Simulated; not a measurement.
SiS2: Si → Pt

The reference is SiS₂ in the 2H-MoS2 type structure (space group P6_3/mmc, No. 194; a = 3.179 Å, c = 11.315 Å).

Perturbation: every Si is replaced by Pt; the structure is relaxed again.

All numbers come from PBEsol-D3(BJ)/PAW, no spin-orbit coupling. Settings: k-points 17×17×4 (SiS₂) and 16×16×5 (PtS₂), 0.05 eV Fermi–Dirac smearing.

```csv
quantity,base,changed,shift
volume per atom,16.51 Å³,16.40 Å³,-0.10 Å³
density,3.09 g/cm³,8.75 g/cm³,+5.65 g/cm³
lattice parameter a,3.179 Å,3.353 Å,+0.174 Å
c/a ratio,3.559,3.015,-0.544
space group,P6_3/mmc (No. 194),P6_3/mmc (No. 194),–
shortest interatomic distance,2.341 Å,2.422 Å,+0.081 Å
band gap,zero,zero,–
```

Both crystals are hypothetical in this structure: ordinary SiS₂ has chains of edge-sharing tetrahedra, and PtS₂ has layers of octahedra (CdI₂ type). The swap kept the parent's symmetry, and stability was not tested. The zero gaps belong to these hypothetical structures, where filled and empty bands overlap by 0.66 eV (SiS₂) and 1.08 eV (PtS₂) at this level; they say nothing about the ordinary phases.
